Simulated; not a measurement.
## Point defects in Si

Base system: an 8-atom supercell of Si in the diamond structure (space group Fd-3m, No. 227; a = 5.434 Å) at its relaxed geometry.

One neutral defect a cell, atoms relaxed at fixed cell.

The values are results of PBEsol, without spin-orbit coupling, not measurements.

| variant | pressure | largest displacement of a host atom from its site in the perfect cell |
|---|---|---|
| perfect supercell | 0.0 GPa | – |
| Si vacancy, symmetric start | -4.6 GPa | 0.05 Å |
| H interstitial (started 2.22 Å from the nearest host atom) | 0.7 GPa | 0.11 Å |
| Si interstitial (started 2.35 Å from the nearest host atom) | 6.0 GPa | 0.06 Å |
| H interstitial (started 2.35 Å from the nearest host atom) | 0.7 GPa | 0.05 Å |
| Mo on a Si site | 2.3 GPa | 0.05 Å |

Other magnetic orders, which the real material may have, were not ruled out. The cell is small, so the values are those of an ordered compound at a high defect concentration; dilute-limit values will differ. The mesh was chosen for an insulator and is coarse for the gapless case. Defects with a symmetric start kept the site's symmetry and may sit on a saddle; the others started slightly shaken. Starting moments died away, wholly or in part, for Si vacancy, H interstitial (started 2.22 Å from the nearest host atom) and H interstitial (started 2.35 Å from the nearest host atom); another magnetic solution may exist.
